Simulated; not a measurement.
Wurtzite ZnTe (metastable phase), relaxed (plane waves) with several semilocal functionals. Each gives its own volume and its own bulk modulus:

| level | V0 (Å³/atom) | bulk modulus B0 (GPa) | ln V0 | ln B0 |
|---|---|---|---|---|
| LDA | 26.928 | 55.07 | 3.2932 | 4.0086 |
| PBEsol | 27.904 | 49.98 | 3.3288 | 3.9116 |
| PBE | 29.511 | 42.93 | 3.3848 | 3.7596 |

Task: Fit a straight line to ln B0 against ln V0. What does it predict for r²SCAN, whose volume is 28.585 Å³/atom?

Result: With x = ln V0 and y = ln B0: means 3.33560 and 3.89327; Σ(Δx Δy) = -0.01159, Σ(Δx²) = 0.004265, so the slope is -2.72. At x = 3.3529 the line gives y = 3.89327 + (-2.72) × (3.3529 − 3.33560) = 3.8462, or 46.81 GPa. The run with r²SCAN gives 49.39 GPa, +5.5 % from the line. The rows used scatter about it by up to 0.0 %, while the largest value lies 28 % above the smallest. For comparison, PBE's own equation of state has B′ = 4.6, the slope −d ln B/d ln V at a fixed functional; the two needn't agree, since functionals also differ at one volume.

The program's density-functional and Hartree–Fock values are scalar-relativistic unless marked +SOC, with PAW data made under PBE.

The program is a first-principles code.
